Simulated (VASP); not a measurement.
Ag2O: stress against strain

Ag2O (cuprite, Pn-3m, 18.560 Å³/atom and stress up to 0.11 GPa in the relaxed cell, cube axes along x, y and z) under an equal strain ε along x and y, with z held. PBE in VASP (plane waves, PAW), 600 eV, 8×8×8 Γ-centred mesh, Methfessel-Paxton smearing 0.10 eV; ions are relaxed, or left where forces stay under 0.02 eV/Å, within the symmetry of each cell. Against the start cell, which lies near the measured one, the relaxed cell differs by 5.2 % in volume; the values below rest on it. Stress is positive for a compressed cell.

Here s stands for strain and y for stress xx.

```
strain (%)  stress xx (GPa)
----------  ---------------
-1.50                  2.18
-1.00                  1.38
-0.50                  0.61
0.00                  -0.11
0.50                  -0.80
1.00                  -1.45
1.50                  -2.07
3.00                      ?
```

Problem. Fit y against s with a straight line, and predict the withheld value at s = 3.00.

Solution. Means: s 0, y -0.037. About the means, the sum of products is -9.9100 and the sum of squares of s is 7.0000; the slope is their ratio. Least squares gives y = -0.037 - 1.4157·s. Residuals (row less fit): 0.093, 0.001, -0.061, -0.073, -0.055, 0.003, 0.091; standard error 0.076 (degrees of freedom: 5). The slope gives the elastic constants C11 + C12 = 142 ± 3 GPa (± standard error of the fit, which holds the terms cut off). At the withheld row, y = -0.037 - 1.4157 × 3.0 = -4.284 GPa. The calculation gives -3.75 GPa, 0.534 GPa above the prediction (9.0 % of the range of y in the table). The row lies outside the fitted rows, so this is an extrapolation. From the scatter of the fitted rows alone, a prediction at this place has a standard error of 0.119 GPa, so the miss is 4.5 times that.

A polynomial of degree 2 through the 12 other runs of the series gives -3.71 there, so most of the miss is curvature that the fit leaves out. This level leaves no gap over 0.05 eV at strain -1.50, -1.00, -0.50, 0.00, 0.50, 1.00, 1.50, 3.00 %. The primitive cell can neither tilt nor turn polar against its symmetry, as such crystals can under strain. Rows are the converged runs of the series near zero and its far end, less any whose ions stayed unrelaxed beside relaxed ones; series whose fitted rows scatter by over a few per cent of the range, as at a crossing or softening among them, aren't shown in this form. Most that stay on the fit to the last digits aren't either.
